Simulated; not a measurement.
A frame of ab initio MD of amorphous Ge$_{24}$Te$_{24}$ on the last leg of its preparation, 644 fs into this leg, kinetic temperature 321 K, at a set volume. The leg lasts 0.6 ps and starts with fresh velocities, so the frame isn't in equilibrium. It is a model cell: composition and starting density were chosen by hand, and all elements were melted together.

```yaml
crystal:
  lattice:
    - [11.19267, 0.00000, 0.00000]
    - [0.00000, 11.19267, 0.00000]
    - [0.00000, 0.00000, 11.19267]
  atoms:
    - { symbol: Ge, position: [0.01095, 0.04422, 0.65031] }
    - { symbol: Ge, position: [0.93322, 0.95849, 0.97768] }
    - { symbol: Ge, position: [0.81565, 0.30459, 0.89561] }
    - { symbol: Ge, position: [0.51846, 0.67368, 0.60900] }
    - { symbol: Ge, position: [0.75103, 0.12103, 0.50421] }
    - { symbol: Ge, position: [0.10099, 0.69404, 0.47829] }
    - { symbol: Ge, position: [0.31470, 0.16813, 0.66801] }
    - { symbol: Ge, position: [0.83748, 0.03681, 0.21833] }
    - { symbol: Ge, position: [0.26434, 0.02478, 0.21738] }
    - { symbol: Ge, position: [0.54093, 0.39236, 0.18644] }
    - { symbol: Ge, position: [0.30857, 0.93084, 0.69782] }
    - { symbol: Ge, position: [0.53234, 0.16929, 0.54500] }
    - { symbol: Ge, position: [0.56748, 0.56205, 0.85631] }
    - { symbol: Ge, position: [0.77916, 0.53924, 0.60955] }
    - { symbol: Ge, position: [0.99858, 0.43613, 0.78477] }
    - { symbol: Ge, position: [0.94772, 0.67837, 0.03282] }
    - { symbol: Ge, position: [0.22802, 0.24710, 0.21052] }
    - { symbol: Ge, position: [0.47668, 0.90866, 0.22298] }
    - { symbol: Ge, position: [0.53429, 0.98678, 0.02552] }
    - { symbol: Ge, position: [0.05721, 0.46320, 0.57427] }
    - { symbol: Ge, position: [0.44752, 0.14075, 0.87320] }
    - { symbol: Ge, position: [0.21535, 0.50544, 0.17499] }
    - { symbol: Ge, position: [0.83575, 0.37156, 0.21663] }
    - { symbol: Ge, position: [0.00677, 0.87057, 0.37181] }
    - { symbol: Te, position: [0.11205, 0.20739, 0.81829] }
    - { symbol: Te, position: [0.73406, 0.86479, 0.07357] }
    - { symbol: Te, position: [0.64831, 0.36066, 0.71533] }
    - { symbol: Te, position: [0.14182, 0.05409, 0.42974] }
    - { symbol: Te, position: [0.08538, 0.86878, 0.14487] }
    - { symbol: Te, position: [0.38435, 0.68981, 0.16709] }
    - { symbol: Te, position: [0.78392, 0.06897, 0.74404] }
    - { symbol: Te, position: [0.67655, 0.18722, 0.09035] }
    - { symbol: Te, position: [0.72699, 0.52270, 0.02408] }
    - { symbol: Te, position: [0.98266, 0.57846, 0.24724] }
    - { symbol: Te, position: [0.39590, 0.79341, 0.89693] }
    - { symbol: Te, position: [0.77537, 0.87509, 0.41181] }
    - { symbol: Te, position: [0.28277, 0.36408, 0.53724] }
    - { symbol: Te, position: [0.36951, 0.34231, 0.00913] }
    - { symbol: Te, position: [0.31842, 0.63166, 0.40057] }
    - { symbol: Te, position: [0.46606, 0.19785, 0.31518] }
    - { symbol: Te, position: [0.10048, 0.80727, 0.68521] }
    - { symbol: Te, position: [0.91276, 0.31376, 0.46359] }
    - { symbol: Te, position: [0.52904, 0.91917, 0.52523] }
    - { symbol: Te, position: [0.14906, 0.56145, 0.90782] }
    - { symbol: Te, position: [0.24016, 0.99783, 0.94305] }
    - { symbol: Te, position: [0.63733, 0.58637, 0.42111] }
    - { symbol: Te, position: [0.97884, 0.19238, 0.08821] }
    - { symbol: Te, position: [0.71075, 0.73198, 0.74277] }
```

All values below come from PBE, scalar-relativistic without spin-orbit coupling, PAW (unnamed code default set, large-core Te) (plane waves to 420 eV). Sampling: the zone centre alone; Fermi-Dirac width 0.1 eV; no spin polarisation.

List the forces that the calculation returns.


```tsv
atom	Fx	Fy	Fz
Ge1	-0.34	0.29	0.32
Ge2	0.18	0.41	-0.85
Ge3	0.01	0.14	-0.42
Ge4	-0.41	0.22	-0.20
Ge5	0.32	-0.15	0.28
Ge6	-0.35	-0.65	-0.18
Ge7	-0.07	0.23	0.26
Ge8	-0.33	0.10	0.34
Ge9	0.96	-0.21	0.31
Ge10	0.33	-0.19	-0.22
Ge11	0.49	-0.14	-0.04
Ge12	-0.27	-0.05	0.21
Ge13	-0.44	0.00	-0.65
Ge14	0.67	-0.29	-0.13
Ge15	-0.68	-0.88	0.45
Ge16	-0.10	-0.35	-0.55
Ge17	-0.04	0.41	0.04
Ge18	-0.74	0.16	1.00
Ge19	-0.37	0.26	-0.83
Ge20	0.65	0.59	-0.24
Ge21	-0.49	0.29	0.09
Ge22	-0.46	-0.11	-0.07
Ge23	0.30	0.12	0.33
Ge24	0.19	-0.19	-0.12
Te25	0.07	0.33	-0.65
Te26	0.28	-0.68	-0.10
Te27	-0.59	0.22	0.45
Te28	0.43	0.35	-0.15
Te29	0.03	-0.31	0.23
Te30	0.53	0.31	-0.86
Te31	0.17	0.35	-0.08
Te32	-0.63	0.34	0.34
Te33	0.86	-0.05	0.45
Te34	-0.21	-0.46	0.26
Te35	0.42	-0.02	0.06
Te36	-0.22	-0.08	0.71
Te37	0.00	0.36	-0.02
Te38	0.24	-0.39	-0.13
Te39	-0.05	-0.63	0.61
Te40	-0.63	-0.48	-0.22
Te41	-0.08	0.06	0.78
Te42	-0.64	-0.16	-0.48
Te43	-0.89	0.02	-0.05
Te44	-0.13	0.49	0.72
Te45	0.69	-0.06	-0.88
Te46	0.17	-0.12	-0.08
Te47	1.00	0.60	-0.41
Te48	0.16	-0.02	0.40
```
(forces in eV/Å)
